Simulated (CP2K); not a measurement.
Short convergence ladders for ZnS (R3m, 2 atoms in the cell)

```xyz
2
Lattice="3.8446 0.0000 0.0000 1.9223 3.3295 0.0000 1.9223 1.1098 3.1391" Properties=species:S:1:pos:R:3 pbc="T T T"
Zn     0.0408     0.0236     0.0167
S      1.9223     1.1098     0.7848
```

Base method: CP2K with PBE, GPW, DZVP-MOLOPT-SR-GTH basis, GTH-PBE potentials (GTH_POTENTIALS).

Base settings: CUTOFF = 600 Ry; REL_CUTOFF = 50 Ry; SMEAR/METHOD = FERMI_DIRAC; ELECTRONIC_TEMPERATURE = 232.09 K; KPOINTS/SCHEME = MONKHORST-PACK 3 3 3; XC_FUNCTIONAL = PBE; Zn/BASIS_SET = DZVP-MOLOPT-SR-GTH-q12; Zn/POTENTIAL = GTH-PBE-q12; S/BASIS_SET = DZVP-MOLOPT-SR-GTH-q6; S/POTENTIAL = GTH-PBE-q6.

**The setting basis**

Level: DFT PBE, GPW, GTH-PBE potentials, from GTH_POTENTIALS for the MOLOPT-SR sets and from POTENTIAL_UZH for the MOLOPT-PBE sets, so the potential file changes along with the basis family.

Moved along: Zn/BASIS_SET, S/BASIS_SET.

The second cell is the first with its lattice scaled by 0.98.

The mesh stays at the base's, so the ladder's end is converged at best in this setting alone.

The sets are ordered by size and need not be nested.

Only quantities that move along the ladder and can be compared are tabulated; the gap is left out on so coarse a mesh.

```tsv
basis (functions)	energy of the compressed cell less the first (meV/atom)	pressure (GPa)	largest difference of a force vector from the last step's (eV/Å)
SZV-MOLOPT-SR-GTH-q12; SZV-MOLOPT-SR-GTH-q6 (13)	9.65	-1.66	0.183
DZVP-MOLOPT-PBE-GTH-q12; DZVP-MOLOPT-PBE-GTH-q6 (38)	33.38	2.01	0.005
DZVP-MOLOPT-SR-GTH-q12; DZVP-MOLOPT-SR-GTH-q6 (38)	32.02	1.83	0.009
TZVP-MOLOPT-PBE-GTH-q12; TZVP-MOLOPT-PBE-GTH-q6 (51)	32.85	1.94	0.006
TZV2P-MOLOPT-PBE-GTH-q12; TZV2P-MOLOPT-PBE-GTH-q6 (70)	31.33	1.75	0.000
```

Coarsest basis (functions) that holds the forces within 0.02 eV/Å of the last step, with all finer ones: DZVP-MOLOPT-PBE-GTH-q12; DZVP-MOLOPT-PBE-GTH-q6 (38); the step before is off by 0.18 eV/Å.

Coarsest basis (functions) that holds the pressure within 0.5 GPa of the last step, with all finer ones: DZVP-MOLOPT-PBE-GTH-q12; DZVP-MOLOPT-PBE-GTH-q6 (38); the step before is off by 3.4 GPa.

Coarsest basis (functions) that holds the energy of the compressed cell less the first within 1 meV/atom: not settled: the last two steps still differ by 1.5 meV/atom, over half the tolerance, so the ladder does not show it.

**The relaxed cell against the cutoff**

On ZnS (F-43m, 2 atoms in the cell): atoms on their sites.

In this ladder: EPS_SCF = 1e-07; EXTRAPOLATION = USE_GUESS; MAX_FORCE = 0.00039; RMS_FORCE = 0.00026; EXTERNAL_PRESSURE = 0 GPa.

The mesh stays at the base's, so the ladder's end is converged at best in this setting alone.

Only quantities that move along the ladder and can be compared are tabulated; the gap is left out on so coarse a mesh.

| CUTOFF | relaxed volume (Å³/atom) | relaxation steps |
|---|---|---|
| 300 Ry | 21.118 | 24 |
| 360 Ry | 21.117 | 24 |
| 420 Ry | 20.599 | 8 |
| 510 Ry | 20.571 | 7 |
| 600 Ry | 20.582 | 7 |
| 720 Ry | 20.578 | 7 |
| 900 Ry | 20.576 | 7 |
| 1200 Ry | 20.575 | 7 |

Coarsest CUTOFF that holds the relaxed volume within 0.103 Å³/atom of the last step, with all finer ones: 420 Ry; the step before is off by 0.54 Å³/atom.

At the lowest cutoff the cell relaxes to a volume 2.6 % larger than at the highest.

On the base run: the starting cell has typed, rounded lattice constants, without a prior relaxation at this level. Its lattice was rescaled by up to half a per cent. One atom was moved a little off its site on purpose. Values carry the incompleteness of an atom-centred basis.

Left out of this page: 2 runs of the series failed or unconverged.
